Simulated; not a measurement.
## Enthalpy of formation of TiSi (model structure, started from the rocksalt type, Fm-3m, No. 225, 2 atoms in the cell) at several levels of theory

No measured value is used here.

```
level (code)         value (eV/atom)
-------------------  ---------------
PBE              (withheld)
PBEsol               -0.490
PBE-D3(BJ)           -0.487
r²SCAN           (withheld)
HSE06                -0.502
PBE0                 -0.497
```

**Question.** Complete the blanks.

**Answer.** 
- PBE, value (eV/atom): -0.443
- r²SCAN, value (eV/atom): -0.465

HSE06, PBE0: exact exchange on metals is sensitive to the k mesh and can open a false gap. Values are at the level's own relaxed cell; HSE06 at the r²SCAN cell; PBE0 at the r²SCAN cell. The program's density-functional and Hartree–Fock values are scalar-relativistic unless marked +SOC, with PAW data made under PBE.

A model structure was made by putting elements into a prototype or built by hand; it is no filed structure, need not be a known phase, and can be a saddle point held by its symmetry.
